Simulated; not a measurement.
SnTe, response to strain

Take SnTe in the rock salt structure (space group Fm-3m, No. 225) as the base.

```
CELL_PARAMETERS angstrom
      0.00000     3.20458     3.20458
      3.20458     0.00000     3.20458
      3.20458     3.20458     0.00000
ATOMIC_POSITIONS crystal
  Te 0.00000 0.00000 0.00000
  Sn 0.50000 0.50000 0.50000
```

Cartesian axes are those of the cell as printed.

Strains are applied to the cell and any free atomic positions relax; under biaxial strain the out-of-plane vector relaxes too; under stress the whole cell relaxes.

All numbers come from PBE/PAW, no spin-orbit coupling.

Notes on the quantities. pressure: mean of the normal stresses, compression positive.

```json
[
 {"change": "base", "pressure": "0.01 GPa", "band gap": "0.05 eV", "space group": "Fm-3m (No. 225)"},
 {"change": "biaxial strain +1.55 %, plane normal [001], relaxed out of plane", "pressure": "-1.10 GPa", "band gap": "0.12 eV", "space group": "I4/mmm (No. 139)"},
 {"change": "biaxial strain −3.24 %, plane normal [111], relaxed out of plane", "pressure": "1.4 GPa", "band gap": "zero", "space group": "R-3m (No. 166)"},
 {"change": "biaxial strain +0.63 %, plane normal [111], relaxed out of plane", "pressure": "-0.3 GPa", "band gap": "zero", "space group": "R-3m (No. 166)"},
 {"change": "isotropic strain +1.72 %", "pressure": "-1.85 GPa", "band gap": "0.19 eV", "space group": "Fm-3m (No. 225)"},
 {"change": "isotropic strain +2.01 %", "pressure": "…", "band gap": "…", "space group": "Fm-3m (No. 225)"},
 {"change": "uniaxial strain ε_yy = −2.32 %", "pressure": "1.1 GPa", "band gap": "zero", "space group": "I4/mmm (No. 139)"},
 {"change": "uniaxial strain ε_yy = −0.85 %", "pressure": "0.4 GPa", "band gap": "zero", "space group": "I4/mmm (No. 139)"},
 {"change": "uniaxial strain ε_yy = −0.13 %", "pressure": "0.1 GPa", "band gap": "zero", "space group": "I4/mmm (No. 139)"},
 {"change": "uniaxial stress, 1 GPa compression along z", "pressure": "–", "band gap": "zero", "space group": "I4/mmm (No. 139)"}
]
```

What belongs in the blanks?


- isotropic strain +2.01 %, pressure: -2.11 GPa
- isotropic strain +2.01 %, band gap: 0.21 eV

Spin-orbit coupling, missing from the scalar runs, can matter with Te. Stability under load was not tested beyond the relaxation. The final runs are not spin-polarised. Gaps under 0.05 eV, about the width of the smearing, are given as zero. The zero or small gap of SnTe can change with the level of theory.
